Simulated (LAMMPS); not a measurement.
An MD run on KBr (rock salt), 1728 atoms, at 600 K and 0 GPa, heated as the crystal.

Level of theory: classical MD, pair style eim, file ffield.eim (LAMMPS).

```tsv
frequency (THz)	spectral density (1/THz), total	spectral density (1/THz), Br	spectral density (1/THz), K
0.1260	0.0001	0.0001	0.0000
0.6300	0.0059	0.0041	0.0018
1.134	0.0095	0.0066	0.0029
1.639	0.0157	0.0109	0.0048
2.143	0.0280	0.0193	0.0086
2.647	0.0499	0.0343	0.0156
3.151	0.0476	0.0331	0.0145
3.655	0.0853	0.0592	0.0261
4.159	0.1343	0.0947	0.0396
4.664	0.1077	0.0767	0.0311
5.168	0.0262	0.0181	0.0081
5.672	0.0106	0.0060	0.0046
6.176	0.0302	0.0221	0.0081
6.680	0.1655	0.1318	0.0337
7.184	0.1085	0.0876	0.0209
7.689	0.0339	0.0305	0.0034
8.193	0.0945	0.0904	0.0041
8.697	0.0497	0.0447	0.0050
9.201	0.0125	0.0063	0.0063
9.705	0.0094	0.0030	0.0064
10.21	0.0076	0.0028	0.0048
10.71	0.0110	0.0034	0.0076
11.22	0.0284	0.0034	0.0250
11.72	0.0916	0.0046	0.0870
12.23	0.1412	0.0195	0.1216
12.73	0.1184	0.0258	0.0926
13.23	0.1539	0.0456	0.1083
13.74	0.2010	0.0632	0.1378
14.24	0.0563	0.0179	0.0384
14.75	0.0143	0.0046	0.0097
15.25	0.0125	0.0039	0.0086
15.75	0.0110	0.0027	0.0084
16.26	0.0128	0.0028	0.0100
16.76	0.0133	0.0033	0.0100
17.27	0.0133	0.0037	0.0096
17.77	0.0123	0.0036	0.0086
18.28	0.0095	0.0027	0.0068
18.78	0.0077	0.0021	0.0057
19.28	0.0063	0.0016	0.0047
19.79	0.0056	0.0014	0.0041
20.29	0.0073	0.0019	0.0054
20.80	0.0052	0.0013	0.0039
21.30	0.0030	0.0007	0.0023
21.80	0.0025	0.0005	0.0019
22.31	0.0018	0.0004	0.0014
22.81	0.0013	0.0003	0.0010
23.32	0.0010	0.0003	0.0008
23.82	0.0009	0.0003	0.0007
24.33	0.0009	0.0003	0.0006
24.83	0.0010	0.0004	0.0006
```

Main features:
- state found: crystal; no diffusion seen in 30 ps
- mean frequency of the velocity spectrum: 9.5 THz
